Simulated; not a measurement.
The parent structure is Sc in the hcp (Mg type) structure (space group P6_3/mmc, No. 194; a = 3.318 Å, c = 5.186 Å; relaxed with 0.1 eV smearing). Axes: x lies along a and z along c of the hexagonal cell.

Calculations: plane-wave PAW DFT at the PBE level (unnamed code 420 eV), no SOC.

Strains are applied to the cell and any free atomic positions relax.

One change was made to it. Results:

```tsv
quantity	base	after
energy relative to the base (free energy F)	0 meV/atom	+6.5 meV/atom
shortest interatomic distance	3.224 Å	3.287 Å
```

Problem. Name the change that was made.
A. uniaxial strain ε_zz = −1.50 %
B. uniaxial strain ε_zz = +2.00 %
C. uniaxial strain ε_zz = +3.00 %
D. uniaxial strain ε_zz = +0.50 %

Solution. C, uniaxial strain ε_zz = +3.00 %. For comparison, the energy relative to the base in the other runs: uniaxial strain ε_zz = +2.00 % gives +2.9 meV/atom; uniaxial strain ε_zz = +0.50 % gives +0.2 meV/atom; uniaxial strain ε_zz = −1.50 % gives +1.8 meV/atom.

Stability against distortions was not tested. The final runs are not spin-polarised.
